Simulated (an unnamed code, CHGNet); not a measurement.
For LaC₂ (I4/mmm, No. 139), the machine-learned potential CHGNet 0.3.0 (trained on PBE and PBE+U data) gives:

equilibrium lattice constant a: 3.938 Å
lattice parameter c: 6.579 Å

Task: What does r²SCAN (PAW; the unnamed code) give for the same quantities?

Result: 
- lattice constant a: 3.954 Å (goes up by 0.4 %)
- lattice parameter c: 6.575 Å (drops by 0.1 %)

Changes are worked out from the printed values.

Unless a cell is named, each level is at its own relaxed cell (CHGNet 0.3.0 17.01, r²SCAN 17.14 Å³/atom).

The unnamed code's density-functional and Hartree–Fock values are scalar-relativistic unless marked +SOC, with PAW data made under PBE.
